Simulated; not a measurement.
Step 6 of the relaxation of I on the S site in monolayer 1H WS2, charge 0: positions (Å) and forces (eV/Å). Calculation: PBE, PAW (plane waves to 420 eV). 3×3×1 Γ-centred k-points, spin-polarised from a moment of 1 μB. The relaxation began from host sites, with small random moves.

```
48
Lattice="12.7496 0.0000 0.0000 -6.3748 11.0415 0.0000 0.0000 0.0000 20.0000" Properties=species:S:1:pos:R:3:forces:R:3 pbc="T T T"
W     -0.0705     1.8591     9.9827   -0.0001    0.0902   -0.1232
I      1.6403     0.8942    12.2222    0.0901   -0.0246   -0.0271
S      1.5967     0.9181     8.5485   -0.0128   -0.0127   -0.0361
W     -1.6039     4.6111     9.9641   -0.0033   -0.0051   -0.0034
S     -0.0370     3.7032    11.5531    0.0232   -0.0257    0.0246
S     -0.0031     3.6817     8.4077   -0.0117   -0.0198   -0.0094
W     -3.1839     7.3559     9.9798   -0.0092    0.0119   -0.0023
S     -1.5905     6.4367    11.5456   -0.0022   -0.0062    0.0069
S     -1.5952     6.4510     8.3955   -0.0066    0.0057   -0.0062
W     -4.7690    10.0922    10.0702    0.0125   -0.0348    0.0033
S     -3.1485     9.1514    11.5861   -0.0059    0.0118    0.0129
S     -3.2119     9.2214     8.4414   -0.0059    0.0109    0.0007
W      3.2442     1.8386    10.0384   -0.1046    0.0549    0.1729
S      4.8394     0.9163    11.5855    0.0304   -0.0068    0.0000
S      4.7663     0.9278     8.4223    0.0082   -0.0115   -0.0142
W      1.5865     4.5888     9.9926   -0.0056   -0.0027    0.0041
S      3.2181     3.7194    11.5642   -0.0109    0.0056    0.0119
S      3.1845     3.6597     8.4327    0.0098   -0.0149   -0.0125
W     -0.0017     7.3603     9.9751    0.0012    0.0166   -0.0075
S      1.5907     6.4418    11.5480   -0.0029   -0.0036    0.0133
S      1.5930     6.4256     8.4126    0.0023    0.0079   -0.0056
W     -1.5967    10.1298    10.0036    0.0222   -0.0399    0.0003
S      0.0094     9.1967    11.5527    0.0041   -0.0019    0.0119
S     -0.0127     9.2077     8.4134   -0.0042    0.0075   -0.0071
W      6.3796     1.8423     9.9767   -0.0116    0.0002   -0.0123
S      7.9707     0.9215    11.5432    0.0109    0.0030    0.0144
S      7.9627     0.9181     8.3977   -0.0091    0.0020   -0.0106
W      4.7877     4.6108     9.9730    0.0004   -0.0299    0.0045
S      6.3815     3.6894    11.5422    0.0122    0.0011    0.0045
S      6.3692     3.6813     8.3959    0.0021   -0.0024   -0.0032
W      3.1852     7.3613     9.9762   -0.0124    0.0111   -0.0040
S      4.7750     6.4416    11.5484    0.0057    0.0043   -0.0004
S      4.7775     6.4478     8.3992    0.0027   -0.0002   -0.0044
W      1.5924    10.1229     9.9750   -0.0055   -0.0064   -0.0108
S      3.1808     9.2022    11.5490    0.0020    0.0046    0.0102
S      3.1979     9.2076     8.4127   -0.0007    0.0015   -0.0054
W      9.5523     1.8432     9.9680   -0.0066    0.0021   -0.0093
S     11.1136     0.9311    11.5667    0.0071   -0.0075    0.0274
S     11.1482     0.9231     8.3999   -0.0134   -0.0094   -0.0038
W      7.9658     4.6029     9.9647    0.0031    0.0024   -0.0058
S      9.5539     3.6879    11.5352   -0.0043   -0.0021   -0.0011
S      9.5584     3.6835     8.3902   -0.0088    0.0010   -0.0043
W      6.3686     7.3552     9.9798    0.0219    0.0132    0.0038
S      7.9664     6.4310    11.5450    0.0019   -0.0058   -0.0005
S      7.9659     6.4518     8.4012   -0.0024   -0.0048   -0.0055
W      4.7820    10.1381     9.9948   -0.0068   -0.0085   -0.0048
S      6.3403     9.1557    11.5778    0.0017    0.0158    0.0191
S      6.4001     9.2224     8.4446   -0.0082    0.0017   -0.0057
```

The cell's energy here lies 0.013 eV above the relaxed end, reached after 11 steps.
